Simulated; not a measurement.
## SnWO4 (β phase, the cubic high-temperature form; P2₁3, No. 198, 24 atoms in the cell; start mp-17844)

Level of theory: PBEsol+SOC (PAW).

Numerical settings: plane-wave cutoff 520 eV, 6×6×6 k mesh, Fermi–Dirac smearing 0.01 eV, PAW data made under PBE.

Cell (relaxed with PBEsol):

Space group P2₁3 (No. 198); a = 7.308 Å, b = 7.308 Å, c = 7.308 Å, α = 90.00°, β = 90.00°, γ = 90.00°

```tsv
atom	site	symmetry	x	y	z
Sn	4a	.3.	0.8410	0.8410	0.8410
W	4a	.3.	0.1656	0.1656	0.1656
O	12b	1	0.0483	0.6348	0.2210
O	4a	.3.	0.3056	0.3056	0.3056
```

For β-SnWO4 (P2₁3, No. 198, 24 atoms in the cell; start mp-17844), the band gap is 3.46 eV (direct). The Γ–Γ gap is 3.69 eV.

Note: cell and atoms aren't relaxed at this level (largest force component 0.03 eV/Å).

Computed values are for the static lattice.

Computing time: around 90 core-minutes (rough).

A start named mp-… is a Materials Project structure, which need not be a measured phase.
